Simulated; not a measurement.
Starting geometry of a relaxation of a model of amorphous hafnia (Hf18O36), as a machine-learned potential (CHGNet) and a short ab initio anneal left it, thermal displacements included (the thermostat lags, so the frame can be far hotter than the set 300 K). It is a model cell: composition and starting density were chosen by hand, and all elements were melted together.

```
CELL_PARAMETERS angstrom
      8.99556     0.00000     0.00000
      0.00000     8.99556     0.00000
      0.00000     0.00000     8.99556
ATOMIC_POSITIONS crystal
  Hf 0.51888 0.98202 0.47975
  Hf 0.93476 0.36027 0.04053
  Hf 0.01214 0.63693 0.70584
  Hf 0.47277 0.09119 0.94547
  Hf 0.67143 0.74842 0.91305
  Hf 0.65941 0.64714 0.50859
  Hf 0.92964 0.76810 0.24699
  Hf 0.28485 0.21277 0.24925
  Hf 0.19993 0.57794 0.06013
  Hf 0.38002 0.42048 0.72587
  Hf 0.14217 0.98915 0.00543
  Hf 0.72898 0.38992 0.74848
  Hf 0.16367 0.06961 0.63733
  Hf 0.53039 0.50157 0.11267
  Hf 0.81831 0.03839 0.73201
  Hf 0.62543 0.30257 0.36977
  Hf 0.91064 0.13118 0.35197
  Hf 0.25553 0.73119 0.44479
  O  0.49786 0.26455 0.11758
  O  0.95862 0.02495 0.55296
  O  0.96825 0.97626 0.19538
  O  0.62355 0.94826 0.65483
  O  0.73037 0.22541 0.55540
  O  0.73567 0.48787 0.96506
  O  0.77603 0.78327 0.39181
  O  0.05361 0.74782 0.51540
  O  0.54818 0.42183 0.55243
  O  0.80671 0.74619 0.08042
  O  0.06409 0.46348 0.89648
  O  0.02169 0.02659 0.83083
  O  0.43275 0.18590 0.41356
  O  0.33490 0.02961 0.13778
  O  0.86820 0.25098 0.83375
  O  0.86763 0.78395 0.75839
  O  0.66071 0.52890 0.29210
  O  0.85965 0.50785 0.60475
  O  0.48899 0.76178 0.42565
  O  0.02262 0.55022 0.18219
  O  0.10291 0.75960 0.95783
  O  0.54756 0.23640 0.81233
  O  0.12899 0.23253 0.40802
  O  0.25099 0.24341 0.68958
  O  0.49096 0.69123 0.03508
  O  0.70135 0.05801 0.33186
  O  0.33871 0.44976 0.24741
  O  0.11509 0.21872 0.08930
  O  0.21564 0.79494 0.23487
  O  0.64811 0.97185 0.92120
  O  0.81937 0.30543 0.24714
  O  0.35871 0.45710 0.93187
  O  0.27116 0.58403 0.63632
  O  0.59828 0.59201 0.72599
  O  0.30962 0.00109 0.83507
  O  0.27920 0.94562 0.50442
```

The numbers are results of PBE, scalar-relativistic without spin-orbit coupling (plane waves to 420 eV, PAW), not measurements. Sampling: the zone centre alone; Fermi-Dirac width 0.02 eV; no spin polarisation. The cell may change its volume and shape.

Cut-offs for bonds: Hf-Hf 3.34 Å, Hf-O 2.58 Å, O-O 1.58 Å. Two cations that share two anions don't count as bonded, nor two that share one unless they lie closer than Hf-Hf 3.25 Å.

Question: What does the relaxation do?

Answer: The energy falls by 180 meV/atom in 15 steps, and the largest force component goes from 3.58 to 0.028 eV/Å. The run converged. The volume changes by -0.4 %, to 725.1 Å³ (the energy change holds a step of up to some meV/atom where a fresh plane-wave basis is taken at the new cell). Stress components of up to 0.1 GPa stay. Mean coordination at one set of cut-offs (metal atoms count anions alone where O, N, F or Cl are present): Hf 5.78 to 6.00, O 2.89 to 3.00.

Question: Which 12 atoms move most, and how (Å, apart from the cell's own change and a common shift)?

Answer: 
```
atom     dx     dy     dz
----  -----  -----  -----
O46    0.16   0.89   0.04
O39    0.48  -0.14  -0.62
O47   -0.27  -0.33  -0.41
Hf11   0.27  -0.50  -0.02
O41    0.00  -0.55  -0.09
O45   -0.18   0.49   0.07
O29   -0.36   0.34  -0.15
O40   -0.20   0.36   0.07
Hf8   -0.04   0.40   0.05
O33   -0.20  -0.12   0.33
Hf17   0.09  -0.38  -0.07
O26   -0.01  -0.19  -0.33
```
